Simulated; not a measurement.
```
Ni
1.0
    2.48933     0.00000     0.00000
   -1.24467     2.15582     0.00000
    0.00000     0.00000    28.53225
Ni
14
Cartesian
  0.00000   0.00000  -0.00588
  0.00000   1.43722   2.03660
  0.00000   0.00000   4.07604
  0.00000   1.43722   6.11547
  0.00000   0.00000   8.15795
  0.00000   1.43722  10.19430
  0.00000   2.87443  12.22390
  0.00000   0.00000  14.26024
  0.00000   2.87443  16.30273
  0.00000   0.00000  18.34216
  0.00000   2.87443  20.38159
  0.00000   0.00000  22.42407
  0.00000   2.87443  24.46042
  0.00000   1.43722  26.49002
```
Starting moments (μB, in the order of the record's atoms Ni Ni Ni Ni Ni Ni Ni Ni Ni Ni Ni Ni Ni Ni): 0.7 0.7 0.7 0.7 0.7 0.7 0.7 0.7 0.7 0.7 0.7 0.7 0.7 0.7.

Method: PBE (plane waves to 420 eV, PAW). Spin–orbit coupling is left out. Its k-point mesh 27×27×3, Fermi–Dirac width 0.1 eV.

Problem. This stack holds a planar fault. Which, and at what energy?

Solution. 2 × I2 fault in 2H of Ni (in a parent form that need not be the stable one; started ferromagnetic), layers hhhhhcchhhhhcc; about -160 mJ/m² each.
